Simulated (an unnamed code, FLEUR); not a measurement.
An unnamed-code input for a self-consistent single point of Ti3Al (P6_3/mmc, 8 atoms in the cell) (DFT, PBEsol, plane waves, PAW files made with PBE):

Unnamed-code input:
```yaml
crystal:
  lattice:
    - [5.666083, 0.000000, 0.000000]
    - [-2.833041, 4.906971, 0.000000]
    - [0.000000, 0.000000, 4.564796]
  atoms:
    - { symbol: Ti, position: [0.829900, 0.659800, 0.250000] }
    - { symbol: Ti, position: [0.170100, 0.340200, 0.750000] }
    - { symbol: Ti, position: [0.170100, 0.829900, 0.750000] }
    - { symbol: Ti, position: [0.829900, 0.170100, 0.250000] }
    - { symbol: Ti, position: [0.340200, 0.170100, 0.250000] }
    - { symbol: Ti, position: [0.659800, 0.829900, 0.750000] }
    - { symbol: Al, position: [0.333333, 0.666667, 0.250000] }
    - { symbol: Al, position: [0.666667, 0.333333, 0.750000] }
basis:
  ecutwfc: 420.0
kpoints:
  mp_grid: { grid: [5, 5, 5] }
hamiltonian:
  xc: pbesol
  pseudopotentials: { paw: { folder: ./paw }, kind: paw }
scf:
  occupations: { method: fermi_dirac, width: 0.1 }
output:
  forces: true
  eigenvalues: true
  stress: true
```

Translate this input to FLEUR.

One input that does it, except for the stress, which this FLEUR run does not give (others would too):

Input of the input generator:

```
Ti3Al crystal
&input film=f /
5.6660825278 -0.0000001404 0.0000000000
-2.8330411423 4.9069714792 0.0000000000
0.0000000000 0.0000000000 4.5647960000
1.8897261246
1.0 1.0 1.0

8
22 0.8299000000 0.6598000000 0.2500000000
22 0.1701000000 0.3402000000 0.7500000000
22 0.1701000000 0.8299000000 0.7500000000
22 0.8299000000 0.1701000000 0.2500000000
22 0.3402000000 0.1701000000 0.2500000000
22 0.6598000000 0.8299000000 0.7500000000
13 0.3333333333 0.6666666667 0.2500000000
13 0.6666666667 0.3333333333 0.7500000000

&comp jspins=1 /
&exco xctyp='PBEs' /
&kpt div1=5 div2=5 div3=5 /
&end /
```

```xml
<?xml version="1.0" encoding="UTF-8" standalone="no"?>
<fleurInput fleurInputVersion="0.39">
   <comment>
      Ti3Al crystal                                                                                       
   </comment>
   <calculationSetup>
      <cutoffs Kmax="4.1" Gmax="16.4" GmaxXC="16.4" numbands="0"/>
      <scfLoop itmax="60" minDistance="0.00001" maxIterBroyd="99" imix="Anderson" alpha="0.05" precondParam="0.0" spinf="2.0"/>
      <coreElectrons ctail="T" frcor="F" kcrel="0" coretail_lmax="0"/>
      <xcFunctional name="PBEs" relativisticCorrections="F"/>
      <magnetism jspins="1"/>
      <soc l_soc="F" theta="0.0" phi="0.0" spav="F"/>
      <expertModes spex="0" secvar="F"/>
      <geometryOptimization l_f="T" forcealpha="1.0" forcemix="BFGS" epsdisp="0.00001" epsforce="0.00001"/>
      <ldaU l_linMix="F" mixParam="0.05" spinf="1.0"/>
   </calculationSetup>
   <cell>
      <bzIntegration valenceElectrons="78.0" mode="hist" fermiSmearingEnergy="0.00367493">
         <kPointListSelection listName="default-1"/>
         <!-- k-points included here -->
         <xi:include xmlns:xi="http://www.w3.org/2001/XInclude" href="kpts.xml"> </xi:include>
      </bzIntegration>
      <!-- symmetry operations included here -->
      <xi:include xmlns:xi="http://www.w3.org/2001/XInclude" href="sym.xml"> </xi:include>
      <bulkLattice scale="1.0">
         <bravaisMatrix>
            <row-1>   10.7073441769232662    -0.0000002653175479     0.0000000000000000</row-1>
            <row-2>   -5.3536718586709355     9.2728321969113452     0.0000000000000000</row-2>
            <row-3>    0.0000000000000000     0.0000000000000000     8.6262142546695824</row-3>
         </bravaisMatrix>
      </bulkLattice>
   </cell>
   <atomSpecies>
      <species name="Titanium (Ti)" element="Ti" atomicNumber="22">
         <mtSphere radius="2.45" gridPoints="847" logIncrement="0.014"/>
         <atomicCutoffs lmax="10" lnonsphr="8"/>
         <electronConfig flipSpins="F">
            <coreConfig>(1s1/2) (2s1/2) (2p1/2) (2p3/2)</coreConfig>
            <valenceConfig>(3s1/2) (3p1/2) (3p3/2) (4s1/2) (3d3/2) (3d5/2)</valenceConfig>
            <stateOccupation state="(3d3/2)" spinUp="0.4" spinDown="0.4"/>
            <stateOccupation state="(3d5/2)" spinUp="0.6" spinDown="0.6"/>
         </electronConfig>
         <energyParameters s="4" p="4" d="3" f="4"/>
         <lo type="SCLO" l="0" n="3" eDeriv="0"/>
         <lo type="SCLO" l="1" n="3" eDeriv="0"/>
      </species>
      <species name="Aluminum (Al)" element="Al" atomicNumber="13">
         <mtSphere radius="2.47" gridPoints="853" logIncrement="0.014"/>
         <atomicCutoffs lmax="10" lnonsphr="8"/>
         <electronConfig flipSpins="F">
            <coreConfig>(1s1/2) (2s1/2) (2p1/2) (2p3/2)</coreConfig>
            <valenceConfig>(3s1/2) (3p1/2) (3p3/2)</valenceConfig>
            <stateOccupation state="(3p1/2)" spinUp="0.1666666666667" spinDown="0.1666666666667"/>
            <stateOccupation state="(3p3/2)" spinUp="0.3333333333333" spinDown="0.3333333333333"/>
         </electronConfig>
         <energyParameters s="3" p="3" d="3" f="4"/>
      </species>
   </atomSpecies>
   <atomGroups>
      <atomGroup species="Titanium (Ti)">
         <relPos label="                   1">-.1701000000 -.3402000000 1.000/4.000</relPos>
         <relPos label="                   2">.1701000000 .3402000000 -1.000/4.000</relPos>
         <relPos label="                   3">.1701000000 -.1701000000 -1.000/4.000</relPos>
         <relPos label="                   4">-.1701000000 .1701000000 1.000/4.000</relPos>
         <relPos label="                   5">.3402000000 .1701000000 1.000/4.000</relPos>
         <relPos label="                   6">-.3402000000 -.1701000000 -1.000/4.000</relPos>
         <force calculate="T" relaxXYZ="TTT"/>
      </atomGroup>
      <atomGroup species="Aluminum (Al)">
         <relPos label="                   7">1.000/3.000 -1.000/3.000 1.000/4.000</relPos>
         <relPos label="                   8">-1.000/3.000 1.000/3.000 -1.000/4.000</relPos>
         <force calculate="T" relaxXYZ="TTT"/>
      </atomGroup>
   </atomGroups>
   <output dos="F" band="F" slice="F">
      <checks vchk="F" cdinf="F"/>
      <bandDOS minEnergy="-.5*Htr" maxEnergy="0.5*Htr" sigma="0.015" storeEVData="T"/>
      <vacuumDOS vacdos="F" integ="F" star="F" nstars="0" locx1="0.0" locy1="0.0" locx2="0.0" locy2="0.0" nstm="0" tworkf="0.0"/>
      <unfoldingBand unfoldBand="F" supercellX="1" supercellY="1" supercellZ="1"/>
      <plotting iplot="0" polar="F">
         <plot TwoD="T" vec1="  1.0  0.0  0.0" vec2="  0.0  1.0  0.0" vec3="  0.0  0.0  1.0" zero="  0.0  0.0  0.0" file="plot"/>
      </plotting>
      <chargeDensitySlicing numkpt="0" minEigenval="0.0" maxEigenval="0.0" nnne="0" pallst="F"/>
      <specialOutput eonly="F"/>
      <magneticCircularDichroism mcd="F" energyLo="-10.0" energyUp="0.0"/>
   </output>
  <!-- We include the file relax.xml here to enable relaxations (see documentation) -->
  <xi:include xmlns:xi="http://www.w3.org/2001/XInclude" href="relax.xml"> <xi:fallback/> </xi:include>
</fleurInput>
```

Basis settings and potentials, where a program has them, do not carry over. This input uses DFT, PBEsol, all-electron FLAPW (FLEUR), scalar-relativistic valence.

The starting cell comes from a database of computed structures (which also holds hypothetical and non-ambient phases and stackings), without a prior relaxation at this level. Its lattice was rescaled by a random factor within 2.5 % of one.
